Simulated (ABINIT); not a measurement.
Input and output of a self-consistent single point for SnTe (Fm-3m, 2 atoms in the cell) (ABINIT).

Computed with PBEsol, norm-conserving pseudopotentials (PseudoDojo nc-sr-04 PBEsol standard) (plane waves; ABINIT 10.0.3).

```
SnTe
1.0
    0.00000     3.12401     3.12401
    3.12401     0.00000     3.12401
    3.12401     3.12401     0.00000
Sn Te
1 1
Direct
  0.00000   0.00000   0.00000
  0.50000   0.50000   0.50000
```

Reference input (self-consistent single point, DFT, PBE, plane waves, norm-conserving pseudopotentials (PseudoDojo nc-sr-05 PBE standard)): pseudos = [Sn.upf, Te.upf]; ecut = 41 Ha; occopt = 7; tsmear = 0.00499791 Ha; ngkpt = 6 6 6; nshiftk = 1; shiftk = 0 0 0; potentials = PseudoDojo nc-sr-05 PBE standard; nband = 21; kptopt = 1; nstep = 80; toldfe = 1e-09 Ha. This run's input differs from it in these lines:

```diff
@@ -1,2 +1,2 @@
-# SnTe, PseudoDojo nc-sr-05 PBE standard
+# SnTe, PseudoDojo nc-sr-04 PBEsol standard
 pp_dirpath "./"
```

Its files differ too (potentials: PseudoDojo nc-sr-05 PBE standard → PseudoDojo nc-sr-04 PBEsol standard).

The program printed (abridged):

```
--- !BeginCycle
solver: {iscf: 7, nstep: 80, nline: 4, wfoptalg: 0, }
tolerances: {toldfe: 1.00E-09, }
...

     iter   Etot(hartree)      deltaE(h)  residm     vres2
 ETOT  1  -182.58850634892    -1.826E+02 6.584E-01 5.261E+01
 ETOT  2  -183.28499608037    -6.965E-01 1.959E-02 2.265E+01
 ETOT  3  -183.28743467025    -2.439E-03 2.718E-03 2.172E+00
 ETOT  4  -183.28767252476    -2.379E-04 2.932E-03 7.271E-03
 ETOT  5  -183.28767320882    -6.841E-07 9.824E-04 1.158E-03
 ETOT  6  -183.28767330669    -9.787E-08 8.628E-04 8.278E-05
 ETOT  7  -183.28767331653    -9.842E-09 4.230E-04 5.712E-06
 ETOT  8  -183.28767331721    -6.804E-10 3.001E-04 2.799E-07
 ETOT  9  -183.28767331725    -4.104E-11 2.381E-04 9.400E-09
 At SCF step    9, etot is converged :
  for the second time, diff in etot=  4.104E-11 < toldfe=  1.000E-09

 Cartesian components of stress tensor (hartree/bohr^3)
  sigma(1 1)= -2.99311283E-05  sigma(3 2)=  0.00000000E+00
  sigma(2 2)= -2.99311283E-05  sigma(3 1)=  0.00000000E+00
  sigma(3 3)= -2.99311283E-05  sigma(2 1)=  0.00000000E+00

 ----iterations are completed or convergence reached----

 reduced coordinates (array xred) for    2 atoms
       0.000000000000      0.000000000000      0.000000000000
       0.500000000000      0.500000000000      0.500000000000
 cartesian forces (eV/Angstrom) at end:
    1     -0.00000000000000    -0.00000000000000    -0.00000000000000
    2     -0.00000000000000    -0.00000000000000    -0.00000000000000
 frms,max,avg= 0.0000000E+00 0.0000000E+00   0.000E+00  0.000E+00  0.000E+00 e/A
   [... lines left out ...]
 Fermi (or HOMO) energy (hartree) =   0.15331   Average Vxc (hartree)=  -0.37597
   [... lines left out ...]
total_energy        : -1.83287673317250E+02
total_energy_eV     : -4.98751123544197E+03
band_energy         : -1.91369136230259E+01
...

-Cartesian components of stress tensor (GPa)         [Pressure=  8.8060E-01 GPa]
- sigma(1 1)= -8.80604049E-01  sigma(3 2)=  0.00000000E+00
- sigma(2 2)= -8.80604049E-01  sigma(3 1)=  0.00000000E+00
- sigma(3 3)= -8.80604049E-01  sigma(2 1)=  0.00000000E+00

 Calculation completed.
```

The run converged in 9 iterations. Against the reference run the pressure goes from 3.59 to 0.88 GPa.

The starting cell comes from a database of computed structures (which also holds hypothetical and non-ambient phases and stackings), without a prior relaxation at this level. Its lattice was rescaled by a random factor within 2.5 % of one. The run gives no clean gap (levels at the Fermi energy touch, overlap or are partly filled at this smearing), which alone does not show that the compound is a metal.

Cost on one core of a shared machine: roughly 40 s.
